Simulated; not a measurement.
Start from HfPbO3 in the cubic perovskite structure (space group Pm-3m, No. 221; a = 4.1189 Å; a cell from a computed database, its experimental status unchecked).

The change: the cell is scaled by 1.0169 in all directions, atoms relaxed at fixed cell.

Levels (PAW): PBEsol (420 eV, no SOC); HSE06 (420 eV, without spin-orbit coupling).

The geometry is relaxed with PBEsol.

```
Item              Result
---------------  -------
PBEsol band gap  2.25 eV
```

Q: How does going to HSE06 change the band gap?

A: The band gap goes up by 1.243 eV to 3.50 eV.

Single points use the geometry relaxed with PBEsol. The hybrid gap comes from the SCF mesh plus the semilocal run's edge points and a few special points and is an upper bound. With Hf and Pb present, leaving out spin-orbit coupling can change the band edges. The cells carry an imposed strain or load. Whether these cells are dynamically stable was not tested. Many cubic perovskites are stable only at high temperature; tilts and polar distortions were not tested.
